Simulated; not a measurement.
Data:

End structure of the (115) surface of silicon, 2 pairs of surface atoms bonded, Ge on one of 6 surface atoms, Cl on every dangling bond (bottom of the slab: built like the top, H on every dangling bond, free):

```
CELL_PARAMETERS angstrom
      7.73575     0.00000     0.00000
      1.93394    10.04903     0.00000
      0.00000     0.00000    32.00000
ATOMIC_POSITIONS crystal
  Si 0.09186 0.00387 0.30167
  Si 0.40491 0.00137 0.30136
  Si 0.43738 0.21745 0.32212
  Si 0.95415 0.22086 0.32262
  Si 0.18386 0.63389 0.33460
  Si 0.49763 0.63205 0.33398
  Si 0.52288 0.85009 0.35460
  Si 0.05068 0.85204 0.35482
  Si 0.18514 0.26778 0.36464
  Si 0.68614 0.25238 0.36104
  Si 0.62507 0.47729 0.38583
  Si 0.13419 0.48736 0.38879
  Si 0.27726 0.89262 0.39948
  Si 0.77776 0.88527 0.39253
  Si 0.72305 0.10766 0.41951
  Si 0.22115 0.11568 0.42127
  Si 0.37528 0.51661 0.43008
  Si 0.86648 0.51999 0.42718
  Si 0.81367 0.74166 0.45213
  Si 0.31603 0.73916 0.45476
  Si 0.46296 0.14815 0.46160
  Si 0.96296 0.14815 0.46160
  Si 0.90741 0.37037 0.48628
  Si 0.40741 0.37037 0.48628
  Si 0.55556 0.77778 0.49450
  Si 0.05556 0.77778 0.49450
  Si 0.00000 0.00000 0.51917
  Si 0.50000 0.00000 0.51917
  Si 0.64881 0.40772 0.52835
  Si 0.14710 0.40942 0.52617
  Si 0.08763 0.63188 0.55144
  Si 0.59688 0.62953 0.55360
  Si 0.73995 0.04045 0.56092
  Si 0.24161 0.03293 0.55952
  Si 0.18558 0.25509 0.58116
  Si 0.68598 0.26238 0.58710
  Si 0.83533 0.67355 0.59554
  Si 0.32999 0.66628 0.59199
  Si 0.27795 0.88390 0.61713
  Si 0.77606 0.89843 0.62009
  Si 0.93704 0.29911 0.62507
  Si 0.41612 0.29359 0.62469
  Ge 0.27772 0.51314 0.64611
  Si 0.95596 0.51542 0.64685
  Si 0.02282 0.93825 0.65891
  Si 0.50884 0.93436 0.65891
  Si 0.37040 0.15014 0.67915
  Si 0.05605 0.15371 0.67929
  H  0.03144 0.96554 0.25956
  H  0.48246 0.96284 0.25907
  H  0.41347 0.31101 0.28536
  H  0.93107 0.31462 0.28594
  H  0.12294 0.59543 0.29252
  H  0.57130 0.59818 0.29101
  Cl 0.36914 0.54141 0.70940
  Cl 0.86119 0.54122 0.70709
  Cl 0.04349 0.82880 0.71374
  Cl 0.54324 0.82720 0.71406
  Cl 0.45391 0.19275 0.73803
  Cl 0.95474 0.19537 0.73859
```

Model: 60-atom slab, 15.8 Å thick at the start with caps and adatoms, 4x3x1 mesh, Fermi-Dirac 0.025 eV, dipole correction, 8 atoms held, the rest relaxed; no symmetry held; no spin, no spin-orbit, no U. It is one candidate, not shown to be the stable structure of the face.

Problem. Predict the highest filled level below the top vacuum level from PBE.

Solution. 6.10 eV

Problem. Predict the gap of the slab on its k-mesh from PBE.

Solution. 1.16 eV
